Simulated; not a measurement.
# PBE-D3(BJ) against r2SCAN+rVV10: PbS, biaxial strain +3.90 %, plane normal [001], relaxed out of plane

Base system: PbS (space group Cmcm, No. 63; a = 4.112 Å, b = 11.627 Å, c = 4.268 Å; a cell from a computed database, its experimental status unchecked; a molecular crystal). Axes: x, y, z lie along a, b, c of the conventional cell.

(Cell as relaxed with PBE-D3(BJ).)

Levels (PAW): PBE-D3(BJ) (420 eV, scalar-relativistic without spin-orbit coupling); r2SCAN+rVV10 (500 eV, scalar-relativistic without spin-orbit coupling).

Each level relaxes its own structure.

```
base             PBE-D3(BJ)  r2SCAN+rVV10
---------------  ----------  ------------
volume per atom    25.50 Å³      25.80 Å³
band gap            1.06 eV       1.34 eV
```

Perturbation: biaxial strain +3.90 %, plane normal [001], relaxed out of plane (Cartesian); in-plane vectors clamped, the third vector and the atoms free.

```csv
quantity,PBE-D3(BJ),r2SCAN+rVV10
volume per atom,26.78 Å³,[?]
smallest direct gap,1.11 eV,[?]
shift of the gap caused by the change,-0.03 eV,[?]
```

Problem. What does r2SCAN+rVV10 give?

Solution. 
- volume per atom, r2SCAN+rVV10: 27.11 Å³
- smallest direct gap, r2SCAN+rVV10: 1.50 eV
- shift of the gap caused by the change, r2SCAN+rVV10: -0.05 eV

PBE-D3(BJ)'s volume per atom lies 0.33 Å³ below r2SCAN+rVV10's (1.2 %); PBE-D3(BJ)'s smallest direct gap lies 0.383 eV below r2SCAN+rVV10's. Neither level is exact; r2SCAN+rVV10 is the comparison here, not a measurement.

Spin-orbit coupling, missing from the scalar runs, can matter with Pb. Stability against distortions was not tested. The program warned that a D3 coordination switch lies within reach, so dispersion energies are less smooth here. This is not the structure that PbS has at room temperature and ambient pressure.
